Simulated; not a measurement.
# Response to strain in VPbO3

The reference is VPbO3 (space group P4mm, No. 99; a = 3.7982 Å, c = 5.0273 Å; ferromagnetic).

Strains are applied to the cell and any free atomic positions relax.

Level of theory: plane-wave PAW DFT at the PBE level (unnamed code 420 eV), without spin-orbit coupling, earlier PAW set.

Notes on the quantities. energy relative to the base: free energy F.

```csv
isotropic strain (%),energy relative to the base (meV/atom)
-5.7,105.8
-1.25,4.1
-1.13,?
0,0.0
0.19,0.1
3.8,30.2
```

Fit ΔE = Aε² + Bε³ (ε in %) to the rows shown and predict the withheld row.

Least squares on the printed values gives A = 2.56 and B = -0.12 meV/atom (largest residual 0.1 meV/atom); this predicts 3.4 meV/atom, and the run gives 3.3 meV/atom, in agreement.

The magnetic state is the one reached from the starting moments; the real material's order can differ, and small cells can't hold many antiferromagnetic ones. Stability against distortions was not tested. No Hubbard U is applied, and correlation can decide whether such a compound is a metal.
